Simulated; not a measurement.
OH on the (111) surface of silicon (2x2 Si adatom at T4; a constructed slab, bottom: 4 F on 4 bottom sites), one in a cell of 52 Å², energies for each. Energies are against H2O(g) − ½ H2(g), without zero-point or thermal terms; each row is named by its start (#2, #3: further inequivalent places of a kind).

Method: PBE (plane waves to 420 eV, PAW).

Slab: 39 atoms, 13.0 Å thick at the start with caps and adatoms under the adsorbate (thin: gaps and levels are the slab's own); k 3x3x1, smearing 0.01 eV, dipole-corrected; 20 atoms held, the rest relaxed; each run with such symmetry as its start has; spin-polarised, no spin-orbit, no U, no dispersion correction.

A negative adsorption energy means that the adsorbate is more stable on the surface than in its reference. Starts that drift may end in the same place. Heights count from the host atoms within 0.3 Å of the top one.

```csv
starting site,E_ads (eV),height (Å),nearest host atom (Å),bonded to,change of the vacuum step (eV),lateral drift (Å),moment (μB)
top Si,-1.15,1.66,Si 1.67,Si,-0.56,0.2,1.0
top Si #2,-1.26,0.36,Si 1.68,Si,-0.14,0.1,1.0
over Si at depth 1.3 Å (the adsorbate broke or entered a bond of the host),-0.44,-0.10,Si 1.86,2 Si,-0.58,0.7,1.0
bridge Si-Si (span 4.5 Å),-1.15,1.66,Si 1.67,Si,-0.56,2.4,1.0
```
